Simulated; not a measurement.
# BeSe: energy against volume

BeSe (zinc blende, F-43m, 17.349 Å³/atom at rest, cube axes along x, y and z) under an equal strain ε along all three axes. PBE in a plane-wave DFT program (PAW, default set), 420 eV, 11×11×11 Γ-centred mesh, Fermi-Dirac smearing 0.05 eV; ions are relaxed within the symmetry of each cell.

Here V stands for volume and E for E less E0.

```
volume (Å³/atom)  E less E0 (meV/atom)  pressure (GPa)
----------------  --------------------  --------------
15.834                               ?               ?
16.329                           15.58            5.13
16.580                            8.65            3.73
16.834                            3.80            2.41
17.091                            0.94            1.17
17.349                            0.00            0.01
17.611                            0.89           -1.08
17.875                            3.53           -2.11
18.142                            7.85           -3.07
18.411                           13.78           -3.97
```

Question: Using the third-order Birch-Murnaghan form, a cubic in V^(-2/3), estimate the missing E at V = 15.834 from the other rows, showing the fit.

Answer: With u = V^(-2/3) - 0.149, the rows have u = 0.006368, 0.004796, 0.003245, 0.001714, 0.000217, -0.001267, -0.002725, -0.004164, -0.005578. Least squares gives E = 0.017 - 166.5·u + 411228·u² - 210474·u³. Residuals (row less fit): 0.002, -0.004, 0.000, 0.001, 0.000, 0.001, 0.001, -0.006, 0.003; standard error 0.004 (degrees of freedom: 5). Its minimum lies at u = 0.000202, so V0 = (0.149202)^(-3/2) = 17.35. There d²E/du² = 822200 and d³E/du³ = -1263000, so B0 = (4/9) × 17.35^(-7/3) × 822200 × 0.160218 = 75.1 GPa (the last factor turns the table's units into GPa). At the withheld row, u = 0.009589, so E = 0.017 - 166.5 × 0.009589 + 411228 × 0.009589² - 210474 × 0.009589³ = 36.047 meV/atom. The calculation gives 36.08 meV/atom, 0.033 meV/atom above the prediction (0.1 % of the range of E in the table). The row lies outside the fitted rows, so this is an extrapolation. The fitted rows scatter only by rounding.

Other structures, which can take over under pressure, weren't tried. Rows are the converged runs of the series near zero and its far end; series whose fitted rows scatter by over a few per cent of the range, as at a crossing or softening among them, aren't shown in this form.
